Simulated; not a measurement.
A periodic model of molten Ge-Sb-Te (Ge8Sb16Te32): The frame is taken from the liquid, at a set temperature of 1100 K (the stretch ran at a mean of 1019 K), run with the CHGNet potential and a short-range wall. The volume is set by the preparation, not predicted. It is a model cell: composition and starting density were chosen by hand, and all elements were melted together. Levels lie close to the Fermi energy in this frame, and no moments were tried. The stretch lasted under a few ps.

```
GeSb2Te4
1.0
   12.20259     0.00000     0.00000
    0.00000    12.20259     0.00000
    0.00000     0.00000    12.20259
Ge Sb Te
8 16 32
Direct
  0.29624   0.83032   0.98027
  0.81442   0.47021   0.02054
  0.39913   0.13812   0.19068
  0.08492   0.53165   0.87049
  0.89158   0.59625   0.18183
  0.60635   0.00605   0.43863
  0.31507   0.45196   0.48432
  0.09681   0.11379   0.25058
  0.09309   0.56485   0.62270
  0.81740   0.81836   0.72420
  0.39753   0.16976   0.89779
  0.09295   0.30704   0.52243
  0.11706   0.94380   0.11299
  0.27457   0.09226   0.72797
  0.98902   0.12171   0.69230
  0.31509   0.21003   0.51427
  0.50144   0.88691   0.92162
  0.30618   0.47144   0.84483
  0.39652   0.64212   0.35651
  0.98556   0.31931   0.16803
  0.65532   0.40354   0.77977
  0.74677   0.41148   0.31280
  0.05273   0.80859   0.75900
  0.40421   0.86484   0.23716
  0.59836   0.23957   0.30274
  0.57413   0.04947   0.07939
  0.75806   0.83792   0.46970
  0.86723   0.36800   0.55350
  0.69305   0.77745   0.95273
  0.45409   0.73377   0.56123
  0.15650   0.45986   0.06820
  0.35628   0.60188   0.02573
  0.20594   0.75236   0.25167
  0.29325   0.77028   0.77185
  0.18633   0.16301   0.01409
  0.30989   0.31657   0.27937
  0.87822   0.13682   0.29998
  0.43940   0.34628   0.66686
  0.11915   0.04656   0.47832
  0.94704   0.98168   0.89996
  0.92922   0.90412   0.20774
  0.10888   0.32477   0.75779
  0.61585   0.75514   0.26919
  0.93401   0.66879   0.96311
  0.53991   0.48162   0.45950
  0.79221   0.13537   0.54172
  0.63970   0.52070   0.14621
  0.12190   0.76661   0.52985
  0.89258   0.25269   0.95451
  0.49645   0.38270   0.97294
  0.77277   0.58842   0.79290
  0.70559   0.17596   0.81517
  0.85453   0.59333   0.39521
  0.13004   0.48968   0.38253
  0.41648   0.96131   0.47945
  0.58585   0.90620   0.70385
```

The numbers are results of PBE, scalar-relativistic without spin-orbit coupling, PAW (unnamed code default set, large-core Te) (plane waves to 420 eV), not measurements. Sampling: one k-point at (1/4, 1/4, 1/4); Fermi-Dirac width 0.1 eV; no spin polarisation. One k-point is coarse where levels lie close to the Fermi energy, as here: forces can move by some tenths of an eV/Å on a denser mesh.

Question: What static pressure (without the ions' kinetic part) does the frame have on this sampling and cutoff?

Answer: 3.48 GPa

Question: List the forces that the calculation returns.

Answer: 
| atom | Fx | Fy | Fz |
|---|---|---|---|
| Ge1 | -0.16 | -0.70 | 0.59 |
| Ge2 | 0.40 | -0.51 | -0.38 |
| Ge3 | 0.03 | -0.72 | 0.04 |
| Ge4 | -0.34 | 0.13 | -0.32 |
| Ge5 | 0.34 | 0.17 | -0.17 |
| Ge6 | 2.56 | 0.68 | -0.65 |
| Ge7 | 0.52 | 0.21 | 0.51 |
| Ge8 | 0.55 | 0.62 | 0.76 |
| Sb9 | -0.08 | -0.05 | 0.22 |
| Sb10 | -0.91 | 0.70 | -0.36 |
| Sb11 | 0.48 | 0.06 | 0.60 |
| Sb12 | -0.17 | -0.63 | -0.47 |
| Sb13 | 1.40 | -0.49 | -1.08 |
| Sb14 | -1.07 | -0.43 | -1.01 |
| Sb15 | 0.28 | -0.80 | 0.43 |
| Sb16 | 0.24 | -0.99 | -0.06 |
| Sb17 | -0.03 | 0.68 | 0.08 |
| Sb18 | 0.33 | 0.02 | -0.66 |
| Sb19 | 0.31 | -0.37 | -0.14 |
| Sb20 | -0.11 | 0.30 | 0.13 |
| Sb21 | -0.90 | -1.39 | -0.24 |
| Sb22 | 0.50 | -0.70 | 0.48 |
| Sb23 | 0.67 | -0.38 | 0.05 |
| Sb24 | 0.47 | 1.11 | -0.40 |
| Te25 | -1.14 | -1.49 | 0.03 |
| Te26 | 0.28 | 0.28 | 0.02 |
| Te27 | -0.08 | 0.17 | 0.31 |
| Te28 | -0.87 | 0.18 | 0.19 |
| Te29 | 0.48 | -0.27 | 0.71 |
| Te30 | 0.23 | -0.46 | -0.23 |
| Te31 | -0.12 | -0.23 | 0.29 |
| Te32 | 0.38 | 1.60 | 0.92 |
| Te33 | -1.05 | -0.03 | 0.12 |
| Te34 | -0.46 | 0.08 | -0.32 |
| Te35 | 0.68 | 0.37 | -0.41 |
| Te36 | -0.33 | 0.54 | -0.03 |
| Te37 | -0.76 | -0.30 | 0.03 |
| Te38 | 0.61 | 0.10 | 0.36 |
| Te39 | 0.01 | -0.08 | -0.18 |
| Te40 | -0.04 | 0.32 | -0.36 |
| Te41 | -2.04 | -0.81 | 0.84 |
| Te42 | 0.23 | -0.31 | 0.58 |
| Te43 | 0.14 | 0.33 | -0.20 |
| Te44 | 0.41 | 0.67 | 0.56 |
| Te45 | 0.98 | -0.10 | 0.31 |
| Te46 | -0.35 | -0.10 | 0.29 |
| Te47 | -0.37 | 0.62 | -0.85 |
| Te48 | -0.24 | 0.77 | -0.56 |
| Te49 | -0.16 | 0.08 | 0.54 |
| Te50 | 0.11 | -0.22 | 0.06 |
| Te51 | 0.42 | 0.36 | -0.59 |
| Te52 | 0.02 | -0.33 | -0.52 |
| Te53 | 0.59 | 1.26 | 0.90 |
| Te54 | -0.99 | 0.52 | -1.01 |
| Te55 | -2.34 | -0.58 | 0.49 |
| Te56 | 0.45 | 0.54 | -0.22 |
(forces in eV/Å)
